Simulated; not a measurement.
The reference is SnTe in the rock salt structure (space group Fm-3m, No. 225).

```yaml
crystal:
  lattice:
    - [0.00000, 3.20458, 3.20458]
    - [3.20458, 0.00000, 3.20458]
    - [3.20458, 3.20458, 0.00000]
  atoms:
    - { symbol: Te, position: [0.00000, 0.00000, 0.00000] }
    - { symbol: Sn, position: [0.50000, 0.50000, 0.50000] }
```

Cartesian axes are those of the cell as printed.

Method: PBE (PAW; 420 eV plane waves; no spin-orbit coupling).

Now apply this change: uniaxial strain ε_zz = −4.03 %, all other strain components held at zero, atoms relaxed at fixed cell.

Q: Predict the stress tensor and what it implies for the stiffness.

A: Stress of the strained cell less that of the base (GPa, compression positive):
```
   0.10    0.00    0.00
   0.00    0.10    0.00
   0.00    0.00    5.97
```

Then −Δσ_ii/ε with ε = -0.0403 gives secant stiffness values (nonlinear terms included at this strain): C33 ≈ 148 GPa.

As a check, the harmonic strain energy −½ V₀ Δσ:ε is 25 meV/atom; the computed energy rise is 23 meV/atom.

No phonon test of stability was made.
